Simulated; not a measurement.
cubic perovskite KNbO3, (001) cell, strained to SrTiO3 (KNbO3 held in this type, which need not be the stable form; untilted and non-polar, as the cell's symmetry holds it, where a distortion can lie lower; held in plane at the lattice of SrTiO3): strain -2.23 and -2.23 % in plane, +0.92 % along the normal after relaxing.

```
CELL_PARAMETERS angstrom
      3.93647     0.00000     0.00000
      0.00000     3.93647     0.00000
      0.00000     0.00000     4.06342
ATOMIC_POSITIONS crystal
  K  0.00000 0.00000 0.00000
  O  0.50000 0.50000 0.00000
  Nb 0.50000 0.50000 0.50000
  O  0.50000 0.00000 0.50000
  O  0.00000 0.50000 0.50000
```

Methods: PBE (plane waves to 420 eV, PAW); PBE with spin-orbit coupling (plane waves to 420 eV, PAW); HSE06 (plane waves to 420 eV, PAW). Geometries and values that name no level are of the first. Values not marked SOC have no spin–orbit coupling; the runs are not spin-polarised; PBE gaps are too small against experiment. Its k-point mesh 8×8×8, Fermi–Dirac width 0.01 eV. HSE06 ran on meshes of its own (5×5×5); its edges and gaps are taken over the mesh and over extra points off it, mostly where PBE has its edges.

All levels ran on one geometry.

```tsv
level	mesh	gap (eV)	valence edge over the mean potential (eV)	conduction edge (eV)
PBE	8×8×8	1.58	4.32	5.90
HSE06	5×5×5	2.82	3.26	6.09
PBE+SOC	8×8×8	1.53	4.33	5.86
```
